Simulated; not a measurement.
# What biaxial strain +0.50 %, plane normal [001], relaxed out of plane does to CdSe

Base system: CdSe in the zinc blende structure (space group F-43m, No. 216; a = 6.082 Å). Axes: x, y, z lie along the cube axes.

Now apply this change: tensile biaxial strain of 0.50 % in the plane normal to [001], as in epitaxy on a mismatched substrate; the out-of-plane cell vector and the atoms relax.

Computed with DFT with PBEsol, PAW potentials and a 420 eV plane-wave cutoff, spin-orbit coupling left out. k-mesh 9×9×9 (Γ-centred); smearing 0.05 eV (Fermi–Dirac).

```tsv
quantity	base	changed	shift
volume per atom	28.12 Å³	28.19 Å³	+0.076 Å³
energy relative to the base (free energy F)	0 meV/atom	+0.2 meV/atom	+0.2 meV/atom
pressure (mean of the normal stresses, compression positive)	0.00 GPa	-0.14 GPa	-0.14 GPa
band gap	0.48 eV	0.45 eV	-0.03 eV
gap character	direct at Γ	direct at Γ	–
electron mass	0.049 mₑ (at Γ)	0.046 mₑ out of plane, 0.049 mₑ in plane (at Γ)	–
valence-band top at Γ (three highest levels, from the VBM)	0.00, 0.00, 0.00 eV	0.00, -0.04, -0.04 eV	–
out-of-plane strain	–	-0.72 %	–
```

Effective masses come from finite differences of ±0.01 Å⁻¹. No phonon test of stability was made. k-point labels follow each cell's own Brillouin zone.
